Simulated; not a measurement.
rock-salt TiC (1 1 1) on corundum (0 0 1), 3 N on C sites at each interface (film strained to the substrate, started from cuts of the bulks and a machine-learned relaxation)

A periodic stack without vacuum, rock-salt TiC (1 1 1) on corundum (0 0 1), 3 N on C sites at each interface (film strained to the substrate, started from cuts of the bulks and a machine-learned relaxation): substrate slab Al36O54, film N6C22Ti28, surface cells [[-1, 1], [-2, -1]] and [[-2, 3], [-3, 1]], film strained by +2.7 and +2.7 %, outermost planes Al/Al and C/Ti as cut, which need not be the usual terminations and can put a slab off its formula.

The start was prepared with a machine-learned potential, and the result is one local minimum, with the in-plane cell held and forces under 0.04 eV/Å; the film can end far from its bulk form.

Level of theory: PBE (plane waves to 420 eV, PAW). No spin–orbit coupling; the runs are not spin-polarised; PBE gaps are too small against experiment. Its k-point mesh 4×4×1, Fermi–Dirac width 0.05 eV.

- interface area = 60.1 Å²
- period = 24.21 Å
- gaps between the outermost planes at the two interfaces = 1.79 and 1.68 Å
- Al–Ti contacts across the interfaces within 1.22 times the sum of covalent radii = 14, mean 3.07 Å
- O–Ti contacts across the interfaces within 1.22 times the sum of covalent radii = 9, mean 2.39 Å
- Al–N contacts across the interfaces within 1.22 times the sum of covalent radii = 2, mean 1.96 Å
- Al–C contacts across the interfaces within 1.22 times the sum of covalent radii = 1, mean 2.08 Å

```xyz
146
Lattice="8.3267 0.0009 0.1937 4.1652 7.2127 -0.0179 -4.6223 -2.9951 24.1550" Properties=species:S:1:pos:R:3 pbc="T T T"
Al     8.7059     4.4066     2.8091
Al     4.5196     2.1076     2.7511
Al     0.2737    -0.3753     2.6954
Al     7.3227     2.0195     1.2689
Al     3.1268    -0.3659     2.1158
Al     3.1494     4.4242     1.0104
Al     1.7412     2.0505     2.3806
Al     5.8970    -0.3701     2.5164
Al     5.8843     4.4464     2.4377
Al     7.2308     2.0793     4.6708
Al     3.0647    -0.3247     4.7537
Al     3.0669     4.4837     4.5724
O      5.7698     2.8192     1.5182
O      1.7743     0.5269     1.2592
O      9.9476     5.2311     1.6674
O      8.7730     2.9663     1.5854
O      4.6186     0.3589     1.3322
O      4.5816     5.3468     1.5510
O      8.7391     1.3128     3.7326
O      8.5536     6.1399     3.5268
O      4.6144     3.7584     3.7023
O      3.0775     1.1381     3.4781
O     11.2664     6.1402     3.8168
O      7.1628     3.7202     3.6566
O     10.0411     3.5029     3.8325
O      5.8649     1.1505     3.6699
O      5.9822     6.1103     3.4676
O      3.2137     2.7270     1.5636
O      7.3882     0.2890     1.5980
O      7.2159     5.1877     1.3216
Al     7.1715     2.1306     7.4294
Al     2.9889    -0.2710     7.4447
Al     3.0010     4.5179     7.3148
Al     1.6125     2.1420     5.1285
Al     5.9000    -0.2953     5.2623
Al     5.8090     4.4207     5.1821
Al     8.5542     4.5306     6.8953
Al     4.4031     2.1034     6.8412
Al     0.2465    -0.2852     6.7790
Al     1.5712     2.1569     8.9775
Al     5.7412    -0.2538     9.0628
Al     5.7336     4.5542     9.0468
O      8.4327     2.8723     5.9521
O      4.3399     0.4279     5.8740
O      4.3261     5.2711     5.7949
O      7.2540     0.6464     5.9534
O      7.1781     5.4135     5.8633
O      3.0617     3.0075     5.8063
O      7.2446     3.8272     8.1083
O      3.0805     1.4237     8.0352
O     -1.0827    -0.9916     7.9480
O      1.4718     3.7724     7.9475
O      5.6456     1.3781     8.0831
O      1.4692    -1.0218     8.0502
O      0.2407     1.2126     7.9729
O      8.5502     6.0150     8.0744
O      4.4026     3.6101     8.0297
O      5.9187     2.7855     5.8938
O      1.7559     0.4571     5.8201
O     10.0540     5.2325     5.9266
Al     1.4985     2.1908    11.6276
Al     5.6646    -0.2012    11.6295
Al     5.6883     4.5957    11.7023
Al     8.4827     4.5651     9.6319
Al     4.3530     2.1678     9.5843
Al     0.1693    -0.2494     9.5148
Al     7.0887     2.2134    11.4716
Al     2.8748    -0.1982    11.4069
Al     2.9163     4.5610    11.3042
Al     8.4904     4.7302    13.1465
Al     4.2929     2.1692    13.1245
Al    -0.0185    -0.2295    13.0099
O      2.8191     2.9393    10.2045
O      6.9803     0.5389    10.3045
O      6.9674     5.3469    10.2910
O      1.5623     0.6905    10.2350
O      9.8929     5.4912    10.2825
O      5.7551     3.1060    10.2920
O      5.7208     1.4256    12.3856
O      1.5016    -0.9751    12.4698
O      1.5445     3.8288    12.3446
O      0.0505     1.4333    12.4002
O      4.2200    -0.9089    12.4265
O      4.2457     3.8194    12.4420
O      7.0700     3.7957    12.5759
O      2.8803     1.3708    12.4151
O     -1.3377    -1.0812    12.2543
O      8.5681     2.8915    10.3667
O      4.4004     0.4812    10.2399
O      4.4093     5.2837    10.2071
N     -0.6706    -0.4644    14.8457
N      4.5982    -1.9947    15.0480
N      2.9913     3.6145    15.1949
C      5.7332     5.0942    16.7954
C     -0.3538     2.2017    16.6982
C      5.0259     1.5882    14.9876
C      2.2602     0.6922    15.0960
C      6.6515     2.6388    17.3170
C      3.4866     1.9474    17.4239
C      5.7739    -0.1894    17.3983
C      0.3525     1.0825    17.3220
C      2.6675    -1.2485    17.3264
C      4.3601     5.1025    17.3145
C      1.1558     4.1019    17.3578
C      1.0498    -0.7397    19.8825
C     -1.9200    -1.7857    19.8111
C      4.6100     3.3564    19.9106
C      7.5780     4.4064    20.0176
C      1.6810     2.3491    19.8704
C     -1.3276     1.2955    19.8190
C      4.0091     0.2612    19.9051
N     -0.1185     2.7794    22.3060
N      5.0812     1.7116    22.3964
N     -0.7676    -0.4451    22.2966
C      2.2018     0.6819    22.4791
C     -3.7538    -1.4171    22.3690
C      5.7136     4.7860    22.5181
C      2.7720     3.7562    22.5621
Ti     6.6165     0.9134    15.9297
Ti     3.9026     0.1630    16.0156
Ti     2.2068     5.2400    15.7733
Ti     0.8948    -0.3690    15.9522
Ti     7.7619     4.3111    16.3456
Ti     4.6224     3.1795    16.1284
Ti     1.8639     2.3708    16.1510
Ti     5.8177     4.7530    18.8960
Ti     2.8767     3.6858    18.6718
Ti     5.2035     1.5481    18.6626
Ti    -0.0720     2.7132    18.7582
Ti     2.2902     0.6445    18.6766
Ti    -0.7301    -0.4384    18.6136
Ti     4.6666    -1.4805    18.7261
Ti     0.5536     0.9595    20.9977
Ti    -2.6116    -0.1333    20.8951
Ti    -0.2075    -2.1146    21.1798
Ti     2.8191    -1.0599    21.1655
Ti     1.0520     4.0942    21.1088
Ti     6.2782     3.0984    21.0981
Ti     3.4013     2.0391    21.1652
Ti     7.4519     4.4026    23.5235
Ti     4.5955     3.3904    23.5963
Ti    -1.3838     1.3561    22.7422
Ti     1.5306     2.3567    23.5238
Ti     4.0248     0.3240    23.4860
Ti     0.9440    -0.6184    23.4495
Ti    -2.0176    -1.6542    23.5075
```
